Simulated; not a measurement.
**Carrier properties of GaP under load (space group I-4m2)**

Here is the system:

```xyz
2
Lattice="0.0000 2.6876 2.8301 2.6876 0.0000 2.8301 2.6876 2.6876 0.0000" Properties=species:S:1:pos:R:3 pbc="T T T"
Ga     0.0000     0.0000     0.0000
P      1.3438     1.3438     1.4150
```

The numbers are results of PBE with spin-orbit coupling, rigid bands (plane waves, PAW), not measurements. Condition of this run: uniaxial stress along [001] of -4.2 GPa (compression positive) (the target of the relaxation). Geometry: cell and atoms relaxed with PBEsol, then loaded as said.

The band gap is 1.34 eV and the electron conductivity mass (300 K, dilute) is 0.40 (x), 0.40 (y), 0.25 (z) mₑ. The hole conductivity mass (300 K, dilute) comes out as 0.34 (x), 0.34 (y), 0.44 (z) mₑ and the effective density of states N_c (300 K) is 2.5e19 cm⁻³. The effective density of states N_v (300 K) is 1.1e19 cm⁻³, the density-of-states mass, electrons comes out as 0.99 mₑ and the density-of-states mass, holes is 0.56 mₑ. The Seebeck coefficient, n-type 1e19 cm⁻³, 300 K is -297 μV/K and the Seebeck coefficient, p-type 1e19 cm⁻³, 300 K comes out as 279 μV/K. The best p-type power factor at 300 K for τ = 10 fs (best axis; densities from 1e16 to 1e21 cm⁻³ tried, whether or not they can be reached) is 11.0 μW/(cm·K²) at 1e20 cm⁻³.

Rigid bands; masses and Seebeck coefficients take one relaxation time τ for all states and one kind of carrier; polarons and phonon drag are left out. Geometry: cell and atoms relaxed with PBEsol.
